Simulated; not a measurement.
## How far PBE and PBEsol part for hypothetical Pm-3n InP, pressure 0.3 GPa

The reference is InP (space group Pm-3n, No. 223; a = 7.3342 Å; a hypothetical phase, not in the database extracts checked).

(Cell as relaxed with PBE.)

Levels (PAW): PBE (420 eV, no spin-orbit coupling); PBEsol (420 eV, without spin-orbit coupling).

Each level relaxes its own structure.

| base | PBE | PBEsol |
|---|---|---|
| volume per atom | 32.88 Å³ | 31.64 Å³ |
| lattice parameter a | 7.334 Å | 7.241 Å |
| band gap | 0.50 eV | 0.65 eV |

Perturbation: cell and atoms relaxed at a pressure of 0.3 GPa.

| quantity | PBE | PBEsol |
|---|---|---|
| electron mass | 0.048 mₑ (at Γ) | (withheld) |
| band gap | 0.54 eV | (withheld) |
| gap character | direct at Γ | (withheld) |

### Question
Given the PBE results, estimate those of PBEsol.

### Answer

- electron mass, PBEsol: 0.060 mₑ (at Γ)
- band gap, PBEsol: 0.68 eV
- gap character, PBEsol: direct at Γ

PBE's band gap lies 0.145 eV below PBEsol's; the two agree on the gap character. Neither level is exact; PBEsol is the comparison here, not a measurement.

Load acts through the strain it causes; cell and atoms are relaxed under it. Masses are band curvatures over ±0.01 Å⁻¹ around the edge. No phonon test of stability was made.
